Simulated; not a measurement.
## Hf₃N₄ (I-43d, No. 220)

The numbers are results of r²SCAN (plane waves, PAW), not measurements.

Settings: plane-wave cutoff 500 eV, 8×8×8 k mesh, Fermi–Dirac smearing 0.05 eV, scalar-relativistic PAW data made under PBE.

Cell (relaxed at this level):

```cif
data_Hf6N8
_chemical_formula_sum 'Hf6 N8'
_space_group_name_H-M_alt 'P 1'
_space_group_IT_number 1
_cell_length_a 5.80902
_cell_length_b 5.80902
_cell_length_c 5.80902
_cell_angle_alpha 109.471
_cell_angle_beta 109.471
_cell_angle_gamma 109.471
loop_
_space_group_symop_operation_xyz
  'x, y, z'
loop_
_atom_site_label
_atom_site_type_symbol
_atom_site_fract_x
_atom_site_fract_y
_atom_site_fract_z
_atom_site_occupancy
Hf1 Hf 0.87500 0.25000 0.12500 1
Hf2 Hf 0.75000 0.37500 0.62500 1
Hf3 Hf 0.62500 0.75000 0.37500 1
Hf4 Hf 0.25000 0.12500 0.87500 1
Hf5 Hf 0.12500 0.87500 0.25000 1
Hf6 Hf 0.37500 0.62500 0.75000 1
N1 N 0.50000 0.00000 0.62966 1
N2 N 0.00000 0.12966 0.50000 1
N3 N 0.87034 0.87034 0.87034 1
N4 N 0.12966 0.50000 0.00000 1
N5 N 0.00000 0.62966 0.50000 1
N6 N 0.50000 0.00000 0.12966 1
N7 N 0.62966 0.50000 0.00000 1
N8 N 0.37034 0.37034 0.37034 1
```

For Hf₃N₄ (I-43d, No. 220), the band gap comes out as 1.36 eV (on the SCF k mesh).

Measured, for comparison: band gap 1.8 eV (temperature not stated, not corrected to a static lattice, N 1s X-ray absorption and emission; as tabulated in Yablonskikh et al. (2013), doi:10.1002/pssa.201330338).

Note: the relaxation could not lower the start's symmetry, so the cell can be a saddle point above a distorted one.

Spin–orbit coupling is not included.

Static lattice: no zero-point or thermal effects.

The program is a code for electronic structure.
